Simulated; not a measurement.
Given:

```xyz
10
Lattice="2.1655 1.2503 20.0472 -2.1655 1.2503 20.0472 0.0000 -2.5005 20.0472" Properties=species:S:1:pos:R:3 pbc="T T T"
Sb     0.0000     0.0000    57.1777
Bi     0.0000     0.0000    26.9989
Sb     0.0000     0.0000     2.9638
Bi     0.0000     0.0000    33.1426
Te     0.0000     0.0000    44.9922
Te     0.0000     0.0000    15.1493
Te     0.0000     0.0000    51.4225
Te     0.0000     0.0000    21.3324
Te     0.0000     0.0000     8.7191
Te     0.0000     0.0000    38.8092
```

No spin polarisation.

Level of theory: PBE-D3(BJ), without spin-orbit coupling. Γ-centred 9×9×9 mesh, Fermi–Dirac width 0.05 eV.

Task: Predict the gap character, valence-band top at Γ and band gap.

Result: The gap character (in this cell's own zone, which can be folded) comes out as direct at Γ and the valence-band top at Γ (three highest levels, from the VBM) is 0.00, -0.59, -1.10 eV. The band gap is 0.09 eV.

These are small ordered cells, not random alloys; other orderings at the same x differ. Spin-orbit coupling, missing from the scalar runs, can matter with Bi, Sb and Te. Whether these cells are dynamically stable was not tested. The cell was made from Bi2Te3 by this change: x(Sb) = 0.5, 10 atoms, R-3m. The zero or small gap of BiSbTe3 can change with the level of theory.
